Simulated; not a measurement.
Variants of one calculation on K₂BiAuCl₆ (Fm-3m, 10 atoms in the cell)

```
K2BiAuCl6
1.0
    0.00000     5.28506     5.28506
    5.28506     0.00000     5.28506
    5.28506     5.28506     0.00000
K Au Bi Cl
2 1 1 6
Direct
  0.25000   0.25000   0.25000
  0.75000   0.75000   0.75000
  0.50000   0.50000   0.50000
  0.00000   0.00000   0.00000
  0.74910   0.25090   0.25090
  0.25090   0.74910   0.74910
  0.25090   0.74910   0.25090
  0.74910   0.25090   0.74910
  0.25090   0.25090   0.74910
  0.74910   0.74910   0.25090
```

Base run A: LDA (PW92), default PAW files made with PBE, self-consistent single point.

Its settings: kpoints.mp_grid.grid = 4 4 4; hamiltonian.xc = lda; hamiltonian.pseudopotentials = {kind: paw} (the program's default PAW files); scf.occupations.method = cold; scf.occupations.width = 0.1 eV (the value asked for; the program narrowed it in run A too, as in runs D to H, so the width is no difference between them).

The starting cell was generated: these elements placed on a structure prototype, without a prior relaxation; it need not be a known phase or ordering of this composition. Spin-orbit coupling is off. The program's pressure includes its estimate of the finite-basis (Pulay) stress.

ΔF is the free energy per atom less that of run A. A dash stands where there is no value to compare (another energy zero or no entropy term, no result, no spin, no clean gap, or a mesh too coarse for one). 

```tsv
run	change	ΔF (meV/atom)	pressure (GPa)	largest force (eV/Å)	gap on the mesh (eV)	k-points	valence electrons
A	base	0.00	-1.02	0.380	0.366	8	94
B	kpoints.mp_grid.grid: 4 4 4 → 9 9 9; width narrowed by the program to 0.0665 eV	-0.50	-1.03	0.385	0.467	35	94
C	1 x 1 x 2 supercell, mesh divided to match; kpoints.mp_grid.grid: 4 4 4 → 4 4 2; width narrowed by the program to 0.0474 eV	0.00	-1.02	0.380	0.366	8	188
D	hamiltonian.pseudopotentials: {kind: paw} (the program's default PAW files) → {kind: paw_fr}; magnetization.noncollinear: default → true; magnetization.spin_orbit: default → false; width narrowed by the program to 0.0489 eV	–	-1.02	0.380	0.366	8	94
E	scf.convergence.dr2_threshold: default (1e-07 eV) → 0.001 eV; width narrowed by the program to 0.0489 eV	0.00	-1.01	0.380	0.367	8	94
F	scf.mixing.preconditioner: default (the program chose Resta) → kerker; scf.mixing.q_tf: default → 3; width narrowed by the program to 0.0489 eV	0.00	-1.02	0.380	0.366	8	94
G	scf.eigensolver.kind: default (the program chose band_cg) → davidson; width narrowed by the program to 0.0489 eV	0.00	-1.02	0.380	0.366	8	94
H	scf.mixing.algorithm: default (the program chose MSR1) → msr1; scf.mixing.ndim: default → 3; width narrowed by the program to 0.0489 eV	0.00	-1.02	0.380	0.366	8	94
```

Run F against A: The free energy stays essentially unchanged (within 1 meV/atom), the pressure stays at -1.02 GPa, the largest force stays at 0.380 eV/Å and the gap on the mesh stays at 0.366 eV.

Run B against A: The free energy is nearly the same (within 1 meV/atom), the pressure moves little (-1.02 to -1.03 GPa), the largest force hardly changes (0.380 to 0.385 eV/Å) and the gap on the mesh goes from 0.366 to 0.467 eV. That rise comes from sampling and isn't a better-converged gap: the odd 9 9 9 mesh misses zone-boundary points that 4 4 4 holds, and a gap read on a mesh can only be too large for want of points.

Run D against A: The pressure stays at -1.02 GPa, the largest force stays at 0.380 eV/Å and the gap on the mesh stays at 0.366 eV.

Keys are those of the program.
